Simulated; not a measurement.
rock salt CaS, (001) cell, on its own PBE lattice.

```yaml
crystal:
  lattice:
    - [4.03887, 0.00000, 0.00000]
    - [0.00000, 4.03887, 0.00000]
    - [0.00000, 0.00000, 5.71180]
  atoms:
    - { symbol: Ca, position: [0.00000, 0.00000, 0.00000] }
    - { symbol: S, position: [0.50000, 0.50000, 0.00000] }
    - { symbol: Ca, position: [0.50000, 0.50000, 0.50000] }
    - { symbol: S, position: [0.00000, 0.00000, 0.50000] }
```

Values marked by level come from PBE (plane waves to 420 eV, PAW); PBE with spin-orbit coupling (plane waves to 420 eV, PAW); HSE06 (plane waves to 420 eV, PAW); HSE06 with spin-orbit coupling (plane waves to 420 eV, PAW). Geometries and values that name no level are of the first. Values not marked SOC have no spin–orbit coupling; PBE gaps are too small against experiment. Its k-point mesh 8×8×6, Fermi–Dirac width 0.01 eV. HSE06 ran on meshes of its own (5×5×4, 4×4×3); its edges and gaps are taken over the mesh and over extra points off it, mostly where PBE has its edges.

All levels ran on one geometry.

```json
[
 {"level": "PBE", "mesh": "8×8×6", "gap (eV)": "2.38", "valence edge over the mean potential (eV)": "2.66", "conduction edge (eV)": "5.04"},
 {"level": "HSE06", "mesh": "5×5×4", "gap (eV)": "?", "valence edge over the mean potential (eV)": "?", "conduction edge (eV)": "?"},
 {"level": "PBE+SOC", "mesh": "8×8×6", "gap (eV)": "2.35", "valence edge over the mean potential (eV)": "2.69", "conduction edge (eV)": "5.04"},
 {"level": "HSE06+SOC", "mesh": "4×4×3", "gap (eV)": "?", "valence edge over the mean potential (eV)": "?", "conduction edge (eV)": "?"}
]
```

**Question.** What belongs in the gaps?

**Answer.** 
- HSE06, gap (eV): 3.43
- HSE06, valence edge over the mean potential (eV): 2.03
- HSE06, conduction edge (eV): 5.46
- HSE06+SOC, gap (eV): 3.40
- HSE06+SOC, valence edge over the mean potential (eV): 2.07
- HSE06+SOC, conduction edge (eV): 5.46
